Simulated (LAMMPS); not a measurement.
Surface tension of liquid Mo over temperature.

Level of theory: classical MD, pair style meam, file library.meam (library.meam-Mo) (LAMMPS).

```tsv
T (K)	surface tension	excess energy
2900	0.81 ± 0.06 N/m	1.2 J/m²
3330	0.75 ± 0.04 N/m	1.3 J/m²
3910	0.61 ± 0.04 N/m	1.3 J/m²
```

Caution: the potential MEAM library.meam-Mo is a first-neighbour MEAM set with a 4 Å cutoff, used here without a parameter file and away from the static properties it was fitted to.

The ± values are statistical; the model's systematic error is not in them.
